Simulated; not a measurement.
Structure of amorphous Ge$_{27}$Te$_{27}$ (periodic cell):

```xyz
54
Lattice="11.6682 0.0000 0.0000 0.0000 11.6682 0.0000 0.0000 0.0000 11.6682" Properties=species:S:1:pos:R:3 pbc="T T T"
Ge     2.2025     0.0123    10.3045
Ge     0.8425     4.1446     2.1456
Ge     6.0294     7.8855     6.1579
Ge     2.4068     0.7032     4.4611
Ge     1.7580     4.7005     6.1198
Ge     2.4155     4.6685     9.9319
Ge     5.7395     3.5686     5.3421
Ge     3.1326     8.8567     9.7608
Ge     7.8085    11.6412     4.1802
Ge     6.5684     5.8373     2.3031
Ge     8.9840     9.0415    10.6611
Ge     9.6080     3.4014     6.4480
Ge     0.9135     9.4457     8.5723
Ge    10.9979    10.7518    10.0532
Ge     5.1199     2.0520     9.6579
Ge     7.0065     9.7261     0.5970
Ge    10.2231     7.7093     1.5092
Ge     8.8674     4.2460     1.7251
Ge     9.5514    11.2724     7.9569
Ge     6.1311     1.1261     2.3104
Ge     8.9919     1.2076    11.0400
Ge     3.0045     8.0806     0.6628
Ge    11.5707     9.6306     2.9964
Ge     4.8254     4.9613     9.1022
Ge    10.5759     6.2981     8.8202
Ge     4.6157     9.1142     3.4548
Ge     9.1342     8.1053     6.0646
Te     9.0639    11.3259     1.7117
Te     0.2056     7.6867     6.6451
Te     7.7257     8.2851     2.8264
Te     2.0874     8.0571     3.6089
Te     4.8920    10.9527     9.3249
Te     0.3286     3.9076     8.3744
Te     1.3172     0.3049     7.7379
Te     1.0309     6.4560    11.3646
Te     8.2831     2.7255     4.0324
Te    10.8454     3.1413     0.0325
Te     1.1819     0.0623     1.9905
Te     7.7580     9.2089     8.2640
Te    10.6133     5.7514     3.3391
Te     2.9551     2.4412    11.3797
Te     4.3986    10.8520     1.3258
Te     8.2228     5.5989     7.3727
Te     6.7943     2.6816     0.1426
Te     4.8628    10.3820     5.7708
Te     5.2930     6.7794     0.0537
Te    10.2575    10.9314     5.3882
Te     4.7691     5.9971     4.3776
Te     3.8659     7.1282     7.7216
Te     3.6975     3.0342     7.1816
Te     8.0584     1.8079     8.0652
Te     0.4868     2.7189     4.5852
Te     4.1105     2.6358     3.3150
Te     8.7808     6.3399    11.1657
```

These are PBE, scalar-relativistic without spin-orbit coupling, PAW (unnamed code default set, large-core Te) (plane waves to 420 eV) values and carry that method's errors.

A CHGNet melt-quench gave the starting glass, which DFT then relaxed. The hot cell started wider than the set density and was brought back towards it in steps. It is the lowest in DFT energy of 4 quenches. It is a model cell: composition and starting density were chosen by hand, and all elements were melted together. No dispersion term was used. A short ab initio anneal came between quench and relaxation. Its density started from a set value of 5.65 and ended at 5.65 g/cm³. The quench (nominally 21 K/ps over its main leg) was far faster than any real one, so the model tends to hold more defects than a real film. Values belong to this one cell and scatter from quench to quench. The volume was held where the preparation left it, at a PBE pressure of 1.4 GPa. Stress components on the final sampling reach 1.5 GPa. On a 2×2×2 Γ-centred mesh force components of up to 0.27 eV/Å stay, since the relaxation ran on one k-point at (1/4, 1/4, 1/4).

Cut-offs for bonds: Ge-Ge 2.85 Å, Ge-Te 3.14 Å, Te-Te 3.31 Å.

Q: Give the coordination numbers, mean bond lengths and angles.

A: 
The mean coordination of Ge comes out as 3.70 (9 with 3, 17 with 4, 1 with 5). The mean coordination of Te is 3.04 (6 with 2, 14 with 3, 7 with 4), the mean Ge-Te bond is 2.814 Å (spread 0.107 Å, 82 counted) and the mean Ge-Ge bond is 2.651 Å (spread 0.084 Å, 9 counted). The bond angle at Ge comes out as mean 104.1°, spread 21.1° and the bond angle at Te comes out as mean 99.3°, spread 22.0°.

Q: List the pairs of like atoms that count as bonded by the rules above.

A: Ge6-Ge24 (2.57 Å), Ge8-Ge13 (2.59 Å), Ge8-Ge22 (2.69 Å), Ge9-Ge20 (2.76 Å), Ge11-Ge16 (2.64 Å), Ge11-Ge14 (2.71 Å), Ge13-Ge14 (2.53 Å), Ge14-Ge19 (2.60 Å), Ge17-Ge23 (2.78 Å).

Q: What Bader charges do the atoms carry, from a run on one k-point at (1/4, 1/4, 1/4)?

A: Means (range): Ge +0.30 e (+0.11 to +0.41), Te -0.30 e (-0.40 to -0.17).
```
atom  charge (e)
----  ----------
Ge1        +0.30
Ge2        +0.41
Ge3        +0.34
Ge4        +0.39
Ge5        +0.36
Ge6        +0.26
Ge7        +0.36
Ge8        +0.21
Ge9        +0.38
Ge10       +0.31
Ge11       +0.17
Ge12       +0.36
Ge13       +0.12
Ge14       +0.11
Ge15       +0.37
Ge16       +0.27
Ge17       +0.28
Ge18       +0.35
Ge19       +0.28
Ge20       +0.31
Ge21       +0.34
Ge22       +0.30
Ge23       +0.29
Ge24       +0.29
Ge25       +0.37
Ge26       +0.28
Ge27       +0.37
Te28       -0.35
Te29       -0.23
Te30       -0.29
Te31       -0.26
Te32       -0.33
Te33       -0.22
Te34       -0.28
Te35       -0.35
Te36       -0.32
Te37       -0.35
Te38       -0.30
Te39       -0.27
Te40       -0.35
Te41       -0.28
Te42       -0.17
Te43       -0.40
Te44       -0.32
Te45       -0.31
Te46       -0.34
Te47       -0.31
Te48       -0.29
Te49       -0.27
Te50       -0.36
Te51       -0.34
Te52       -0.34
Te53       -0.32
Te54       -0.22
```
